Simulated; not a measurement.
Results of LDA (PAW) for antifluorite Li2Te.

Numerical settings: plane-wave cutoff 520 eV, 10×10×10 k mesh, Fermi–Dirac smearing 0.01 eV, scalar-relativistic PAW data made under PBE.

Cell (relaxed at this level):

```
CELL_PARAMETERS angstrom
      0.00000     3.17214     3.17214
      3.17214     0.00000     3.17214
      3.17214     3.17214     0.00000
ATOMIC_POSITIONS crystal
  Li 0.25000 0.25000 0.25000
  Li 0.75000 0.75000 0.75000
  Te 0.00000 0.00000 0.00000
```

Q: Estimate the bulk modulus B0, band gap, smallest direct gap on the k points sampled and pressure derivative B′ of the bulk modulus that the calculation returns.

A: 
- bulk modulus B0 = 29.7 GPa
- band gap = 2.28 eV
- smallest direct gap on the k points sampled = 3.29 eV
- pressure derivative B′ of the bulk modulus = 3.9

Spin–orbit coupling is not included; with these elements it can move the gap by several tenths of an eV or more.

The computed numbers hold no vibrational or temperature effects.

The program is a quantum-chemistry and plane-wave code.
